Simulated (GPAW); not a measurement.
Density of states of Hg (I4/mmm, 1 atom in the cell).

```yaml
crystal:
  lattice:
    - [-1.83057, 1.83057, 1.86969]
    - [1.83057, -1.83057, 1.86969]
    - [1.83057, 1.83057, -1.86969]
  atoms:
    - { symbol: Hg, position: [0.50000, 0.50000, 0.00000] }
```

Computed with PBE, GPAW PAW datasets PBE (gpaw-data 1.0.1) (plane waves; GPAW 25.7.0).

SCF settings: mode = pw; ecut = 600 eV; xc = PBE; kpts = 10 10 10; mesh shift (steps) = 0 0 0; occupations.name = methfessel-paxton; occupations.width = 0.05 eV; occupations.order = 0; nbands = -7; symmetry.symmorphic = false; symmetry.tolerance = 0.0005; maxiter = 120. Keys of the DOS step: dos_kpts = 20 20 20; dos_width = 0.1 eV.

The starting cell comes from a database of computed structures (which also holds hypothetical and non-ambient phases and stackings), without a prior relaxation at this level. Its lattice was rescaled by a random factor within 2.5 % of one. Spin-orbit coupling is off.

Total DOS (both spins), as means of the tabulated values in each energy bin; the zero is the program's Fermi level or highest filled level, and the curve is cut to this window:

(E (eV), states/eV/cell): (-7.80, 0.40); (-7.40, 5.63); (-7.00, 4.10); (-6.60, 5.55); (-6.20, 6.62); (-5.80, 1.94); (-5.40, 0.24); (-5.00, 0.19); (-4.60, 0.28); (-4.20, 0.23); (-3.80, 0.28); (-3.40, 0.26); (-3.00, 0.33); (-2.60, 0.29); (-2.20, 0.35); (-1.80, 0.36); (-1.40, 0.45); (-1.00, 0.52); (-0.60, 0.31); (-0.20, 0.23); (0.20, 0.23); (0.60, 0.28); (1.00, 0.32)

Around zero the curve holds about 0.2 states/eV/cell.
